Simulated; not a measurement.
A structure of Au 3C slid on a slip plane off equilibrium:

```yaml
crystal:
  lattice:
    - [2.93959, 0.00000, 0.00000]
    - [-1.46980, 2.54576, 0.00000]
    - [0.00000, 1.35774, 21.60151]
  atoms:
    - { symbol: Au, position: [0.00000, 0.00000, 0.00000] }
    - { symbol: Au, position: [0.30370, 0.60741, 0.11111] }
    - { symbol: Au, position: [0.60741, 0.21482, 0.22222] }
    - { symbol: Au, position: [0.91111, 0.82222, 0.33333] }
    - { symbol: Au, position: [0.21481, 0.42963, 0.44444] }
    - { symbol: Au, position: [0.51852, 0.03704, 0.55556] }
    - { symbol: Au, position: [0.82222, 0.64444, 0.66667] }
    - { symbol: Au, position: [0.12593, 0.25185, 0.77778] }
    - { symbol: Au, position: [0.42963, 0.85926, 0.88889] }
```

The numbers are results of PBE (plane waves to 420 eV, PAW), not measurements. Scalar-relativistic, without spin–orbit coupling. Its k-point mesh 21×21×3, Fermi–Dirac width 0.05 eV.

Task: What forces act on the atoms (eV/Å, in the order given)?

Result: 
```
atom     Fx      Fy      Fz
----  -----  ------  ------
Au1   0.000   0.045   0.136
Au2   0.000   0.014   0.037
Au3   0.000   0.000   0.002
Au4   0.000   0.000   0.002
Au5   0.000   0.000   0.000
Au6   0.000   0.000  -0.002
Au7   0.000   0.000  -0.002
Au8   0.000  -0.014  -0.037
Au9   0.000  -0.045  -0.136
```
